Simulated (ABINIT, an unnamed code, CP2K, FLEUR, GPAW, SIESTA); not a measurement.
One structure in several programs: CaPdF6 (R-3, 8 atoms in the cell)

Self-consistent single point.

```
CaPdF6
1.0
    2.57050     1.48408     4.89179
   -2.57050     1.48408     4.89179
    0.00000    -2.96816     4.89179
Ca Pd F
1 1 6
Direct
  0.50000   0.50000   0.50000
  0.00000   0.00000   0.00000
  0.38449   0.06381   0.78174
  0.61551   0.93619   0.21826
  0.78174   0.38449   0.06381
  0.21826   0.61551   0.93619
  0.06381   0.78174   0.38449
  0.93619   0.21826   0.61551
```

Shared settings, as the unnamed code writes them: kpoints.mp_grid.grid = 4 4 4; scf.occupations.method = fermi_dirac; scf.occupations.width = 0.05 eV. Potentials and cutoffs stand in the table.

```csv
code,model,pressure (GPa),largest force (eV/Å),gap on the mesh (eV),cutoff
CP2K,"LDA (Pade form), GPW, DZVP-MOLOPT-SR-GTH basis, GTH-PADE potentials (GTH_POTENTIALS)",-4.28,0.248,2.050,grid 550 Ry
SIESTA,"LDA PW92, numerical atomic orbitals DZP, PseudoDojo LDA standard norm-conserving potentials (rewritten from UPF to PSML)",-6.06,0.244,2.004,grid 400 Ry
FLEUR,"LDA (Perdew-Zunger), all-electron FLAPW (FLEUR), scalar-relativistic valence",–,0.493,2.054,Kmax 4.7 1/bohr
unnamed code,"LDA (PW92), PAW files made with PBE",-5.59,0.338,2.065,default
ABINIT,"LDA (PW92), PAW (JTH v2.0 LDA PAW)",-6.09,0.450,2.042,24 Ha
GPAW,"LDA (Perdew-Wang 92), GPAW PAW datasets LDA (gpaw-data 1.0.1)",–,0.360,2.073,900 eV
```

A dash marks a value that a program does not give, or that is left out as unsure.

Gaps are read on the mesh.

The spread over the programs that give each value: pressure within 1.81 GPa; largest force within 0.249 eV/Å; gap on the mesh within 0.069 eV.

CP2K and SIESTA use small atom-centred bases, whose incompleteness enters pressures, forces and empty levels differently from a plane-wave cutoff. FLEUR treats all electrons, but the usual bases taken here (sphere radii, linearisation, local orbitals, empty states) were not tested for convergence, so the values are no reference for the others. The unnamed code's pressure is given at a fixed set of plane waves, as the other plane-wave codes print theirs; with its correction for the finite basis it is -5.01 GPa (the shift of 0.59 GPa shows how far the cutoff is from converged). The pressure of GPAW is left out: its cutoff lies under the one at which its stress was checked. In the pressure, CP2K (by 1.56) lies more than 1 GPa from the median of the plane-wave programs. In the force vectors, CP2K (by 0.127), SIESTA (by 0.392), FLEUR (by 0.134) and ABINIT (by 0.091) lie more than 0.08 eV/Å from the median of the plane-wave programs.

The starting cell comes from a database of computed structures (which also holds hypothetical and non-ambient phases and stackings), without a prior relaxation at this level.

Keys are those of the unnamed code.
